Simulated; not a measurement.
Structure of amorphous B₁₀Te₄₀ (periodic cell):

```
BTe4
1.0
   11.25511     0.00000     0.00000
    0.00000    11.25511     0.00000
    0.00000     0.00000    11.25511
B Te
10 40
Direct
  0.10465   0.84763   0.08956
  0.76379   0.42476   0.88301
  0.32581   0.14510   0.32106
  0.14233   0.89403   0.42942
  0.14036   0.00289   0.53411
  0.66446   0.54001   0.90046
  0.68670   0.63268   0.02236
  0.80757   0.55433   0.95941
  0.14976   0.76329   0.50308
  0.82521   0.21682   0.24378
  0.79189   0.05518   0.13460
  0.26705   0.44009   0.78897
  0.51554   0.11785   0.24206
  0.19855   0.14536   0.16100
  0.51700   0.52296   0.03940
  0.59863   0.62206   0.73209
  0.62910   0.81933   0.02807
  0.09303   0.19070   0.55862
  0.89530   0.41446   0.72865
  0.05339   0.94454   0.26256
  0.32593   0.65509   0.24780
  0.07868   0.33356   0.89419
  0.27880   0.39961   0.15835
  0.30469   0.88757   0.04449
  0.89378   0.13044   0.72215
  0.82622   0.55889   0.15901
  0.71097   0.23492   0.90893
  0.32193   0.65856   0.54017
  0.33829   0.75935   0.78223
  0.11234   0.65150   0.11115
  0.32719   0.98697   0.44771
  0.81671   0.63396   0.51489
  0.66700   0.35363   0.22247
  0.94421   0.65451   0.85476
  0.66549   0.88169   0.77566
  0.80714   0.84755   0.30208
  0.05758   0.58998   0.46488
  0.60337   0.09176   0.48813
  0.45812   0.23960   0.99586
  0.59157   0.38647   0.62690
  0.38143   0.24927   0.65508
  0.31035   0.32870   0.39999
  0.56674   0.58114   0.41549
  0.95531   0.89131   0.96426
  0.11850   0.86138   0.68414
  0.81229   0.22006   0.44209
  0.36348   0.05187   0.85688
  0.99074   0.31643   0.20412
  0.54986   0.80983   0.29537
  0.84611   0.90158   0.59656
```

Computed with PBE-D3(BJ), scalar-relativistic without spin-orbit coupling, PAW (unnamed code default set, large-core Te) (plane waves to 420 eV). Neutral PBE cell, which sets geometry, pressure and energy: sampling: a 2×2×2 Γ-centred mesh; Fermi-Dirac width 0.05 eV; no spin polarisation.

The cell was made by melting and quenching with the CHGNet potential and then relaxed with DFT. The hot cell started wider than the set density and was brought back towards it in steps. It is the lowest in DFT energy of 2 quenches. It is a model cell: composition and starting density were chosen by hand, and all elements were melted together. The geometry includes D3(BJ) dispersion. Its density started from a set value of 5.81 and ended at 6.07 g/cm³. The simulated quench (nominally 190 K/ps over its main leg) is rapid and tends to freeze in more defects than a deposited or slowly cooled glass has. One small periodic cell is one sample of the glass; other quenches scatter about these values. The volume was free in the relaxation, at fixed shape.

Task: Give the pressure, the energy against reference phases and the spacing of the highest filled and lowest empty levels.

Result: 
* **Pressure on a 2×2×2 Γ-centred mesh**: 0.14 GPa
* **Largest force and stress component on that mesh (the relaxation ran on one k-point at (1/4, 1/4, 1/4))**: 0.33 eV/Å and 0.8 GPa
* **Energy relative to trigonal Te + alpha boron (lowest mix at this level among the phases computed, not always the ambient ones)**: 28.4 kJ/mol of atoms
* **Gap on a 2×2×2 Γ-centred mesh (PBE)**: within the smearing (under twice its width)

The levels at the Fermi energy are partly filled. A closed spacing in one fast-quenched cell at PBE doesn't show the material to be a metal.

Neighbours within B-B 2.02 Å, B-Te 2.56 Å, Te-Te 3.20 Å count as bonded.
